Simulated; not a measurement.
**Hypothetical P6_3/mmc SnSe2, pressure series**

The parent structure is SnSe2 in the 2H-MoS2 type structure (space group P6_3/mmc, No. 194; a = 3.7697 Å, c = 11.2918 Å; a hypothetical phase, not in the database extracts checked; relaxation has closed the van der Waals gap of the 2H-MoS2 type, with Se–Se contacts of 3.09 Å between neighbouring SnSe2 sheets at 0 GPa, so it is no longer a weakly bound layered crystal).

Cell and atoms are relaxed at each pressure.

Level of theory: PBEsol-D3(BJ), PAW, cutoff 420 eV, without spin-orbit coupling.

| pressure (GPa) | volume per atom (Å³/atom) |
|---|---|
| -1 | 23.537 |
| 0 | 23.160 |
| 0.3 | 23.054 |
| 0.7 | ? |
| 1.5 | 22.656 |
| 3 | 22.208 |
| 5 | 21.678 |
| 7.5 | 21.099 |
| 10 | 20.590 |

**Question.** Fit the third-order Birch–Murnaghan form P(V) = (3B₀/2)[(V₀/V)^(7/3) − (V₀/V)^(5/3)]·[1 + (3/4)(B₀′ − 4)((V₀/V)^(2/3) − 1)] (squares taken in P) to the rows shown and predict the withheld row.

**Answer.** Least squares on the printed values gives V₀ = 23.161 Å³/atom, B₀ = 64.9 GPa, B₀′ = 4.6; this predicts 22.918 Å³/atom, and the run gives 22.917 Å³/atom, in agreement.

Load acts through the strain it causes; cell and atoms are relaxed under it. Stability against distortions was not tested. Competing high-pressure phases were not computed. The final runs are not spin-polarised.
